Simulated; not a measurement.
We look at the surface energy of the Mo(110) slab, the mean of its two faces. Reaction: 8 Mo (bcc) → cell A.

Cell A: a slab of Mo (bcc, Im-3m) cut along (110), 8 atoms, oblique cell of 3.16 × 2.74 Å (7.1 Å²), symmetry Cmme, 15.5 Å thick under 16 Å of vacuum, in-plane vectors held at the crystal's; planes from bottom to top: Mo × 8; all atoms within 0.5 Å of the crystal's sites, so no reconstruction; spin state with PBE: run without spin, k-point mesh 18×21×1.
```yaml
crystal:
  lattice:
    - [3.16109, 0.00000, 0.00000]
    - [1.58054, 2.23523, 0.00000]
    - [0.00000, 0.00000, 31.64658]
  atoms:
    - { symbol: Mo, position: [0.50000, 0.00000, 0.25559] }
    - { symbol: Mo, position: [0.00000, 0.00000, 0.32298] }
    - { symbol: Mo, position: [0.50000, 0.00000, 0.39401] }
    - { symbol: Mo, position: [0.00000, 0.00000, 0.46467] }
    - { symbol: Mo, position: [0.50000, 0.00000, 0.53533] }
    - { symbol: Mo, position: [0.00000, 0.00000, 0.60599] }
    - { symbol: Mo, position: [0.50000, 0.00000, 0.67702] }
    - { symbol: Mo, position: [0.00000, 0.00000, 0.74441] }
```

Reference: Mo (bcc, Im-3m), 1 atom in the cell, a perfect crystal on lattice vectors that match the other cells'; spin state with PBE: run without spin, k-point mesh 18×21×21 on the run's own vectors.

All numbers come from an electronic-structure code, plane waves with PAW, the program's default PAW set, cutoff 420 eV, 500 eV for r2SCAN. The structures are at rest with PBE, within the held lattices; other levels are single points on them. Neutral cells; Fermi-Dirac smearing of at most 0.10 eV in the solids, energies taken to zero width. The lattices are those relaxed with PBE, so at other levels the solids can be strained, which adds to the spread. A dispersion term (D3(BJ), or D4 for r2SCAN) was computed beside these levels and is taken off wherever the name lacks it. Static lattices, no vibrational contributions. Cells are local rest points, mostly with their start's symmetry. No correction for cell size.

**Question.** What is the computed value (PBE)?

**Answer.** 2.82 J/m², for 8 Mo (bcc) → cell A.

**Question.** How does the value move with the functional?

**Answer.** 
| Method | value (J/m²) | less PBE |
|---|---|---|
| PBE+D3(BJ) | 3.65 | 0.83 |
| r2SCAN+D4 | 3.27 | 0.45 |

The levels span 0.83 J/m², from PBE (2.82) to PBE+D3(BJ) (3.65).
